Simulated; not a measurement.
## By hand: energy of one form of LiF over another

Consider the energy of one form of LiF over another. The value is E(A) − E(B), in meV per atom.

A: LiF (zinc blende, F-43m), 2 atoms in the cell; this is a structure built by hand that this text hasn't matched to a measured one.
```xyz
2
Lattice="0.0000 2.1819 2.1819 2.1819 0.0000 2.1819 2.1819 2.1819 0.0000" Properties=species:S:1:pos:R:3 pbc="T T T"
Li     0.0000     0.0000     0.0000
F      1.0909     1.0909     1.0909
```

B: LiF (rock salt, Fm-3m), 2 atoms in the cell. Conventional cell: a = 4.067 Å, b = 4.067 Å, c = 4.067 Å, α = 90.00°, β = 90.00°, γ = 90.00°.

Method: PAW, neutral cells at 0 K with nuclei at rest, on structures from PBE. The program runs with its default PAW set. Other levels take these structures. The lattices are those relaxed with PBE, so at other levels the solids can be strained, which adds to the spread. A dispersion term (D3(BJ), or D4 for r2SCAN) was computed beside these levels and is taken off wherever the name lacks it.

Total energies of the cells in eV, at zero smearing width. They compare only within one column; the weights balance every element.

```json
[
 {"cell": "A: LiF (zinc blende)", "atoms": "2", "weight": "+1", "PBE": "-1016.16350", "r2SCAN+D4": "-1018.27827"},
 {"cell": "B: LiF (rock salt)", "atoms": "2", "weight": "−1", "PBE": "-1016.17079", "r2SCAN+D4": "-1018.37105"}
]
```

PBE: (-1016.16350) − (-1016.17079) = 0.007 eV; dividing by 2 atoms gives 4 meV/atom.

r2SCAN+D4: (-1018.27827) − (-1018.37105) = 0.093 eV; dividing by 2 atoms gives 46 meV/atom.

What follows from the PBE value: Against the thermal energy at 300 K, k_BT = 25.9 meV, the difference of 3.6 meV per atom is 0.14 k_BT. To turn the order at 1000 K, where k_BT = 86.2 meV, the higher one would need 0.042 k_B per atom more entropy.
